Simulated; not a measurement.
The reference is BAs in the zinc blende structure (space group F-43m, No. 216; a = 4.809 Å). Axes: x, y, z lie along the cube axes.

Calculations: PBE, PAW, 420 eV (scalar-relativistic without spin-orbit coupling).

Base values:

The valence-band top at Γ comes out as 0.00, 0.00, 0.00 eV.

Modification: biaxial strain +0.83 %, plane normal [111], relaxed out of plane (Cartesian); in-plane vectors clamped, the third vector and the atoms free.

How does this affect the valence-band top at Γ and in-plane stress?

The valence-band top at Γ (three highest levels, from the VBM) changes from 0.00, 0.00, 0.00 eV to 0.00, -0.07, -0.07 eV; the mean in-plane stress (compression positive) amounts to -2.8 GPa.

The levels and masses belong to the bands next to the band gap. Whether these cells are dynamically stable was not tested.
